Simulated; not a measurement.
## Refining one setting for HgO (P3_221, 6 atoms in the cell)

```yaml
crystal:
  lattice:
    - [3.67349, 0.00000, 0.00000]
    - [-1.83674, 3.18133, 0.00000]
    - [0.00000, 0.00000, 8.72372]
  atoms:
    - { symbol: Hg, position: [0.76533, 0.76533, 0.00000] }
    - { symbol: Hg, position: [0.23467, 0.00000, 0.66667] }
    - { symbol: Hg, position: [0.00000, 0.23467, 0.33333] }
    - { symbol: O, position: [0.44492, 0.44492, 0.50000] }
    - { symbol: O, position: [0.55508, 0.00000, 0.16667] }
    - { symbol: O, position: [0.00000, 0.55508, 0.83333] }
```

Computed with HSE06, default PAW files made with PBE (plane waves).

The starting cell comes from a database of computed structures (which also holds hypothetical and non-ambient phases and stackings), without a prior relaxation at this level. Its lattice was rescaled by a random factor within 2.5 % of one. Spin-orbit coupling is off. The program's pressure includes its estimate of the finite-basis (Pulay) stress.

Held fixed: basis.ecutwfc = 420 eV; hamiltonian.xc = hse06; hamiltonian.pseudopotentials = {kind: paw} (the program's default PAW files); scf.occupations.method = fixed.

ΔF is the free energy per atom less that of the last row (8 8 3).

```
kpoints.mp_grid.grid  ΔF (meV/atom)  pressure (GPa)  largest force (eV/Å)  gap on the mesh (eV)  k-points  iterations
--------------------  -------------  --------------  --------------------  --------------------  --------  ----------
5 5 2                         -0.04           -0.12                 0.230                 2.650        10          18
6 6 2                          0.06           -0.12                 0.230                 2.652        14          16
7 7 3                          0.00           -0.12                 0.230                 2.663        20          16
8 8 3                          0.00           -0.12                 0.230                 2.654        25          16
```

Energy within 5 meV/atom of the last row: from kpoints.mp_grid.grid = 5 5 2 on, the coarsest one.

Pressure within 0.1 GPa of the last row: from kpoints.mp_grid.grid = 5 5 2 on, the coarsest one. The value it settles on is -0.12 GPa at this level of theory and with the other settings as held.

The gap is read on the k-point mesh of the run and can differ from the gap over the whole zone at this level.

Keys are those of the program.
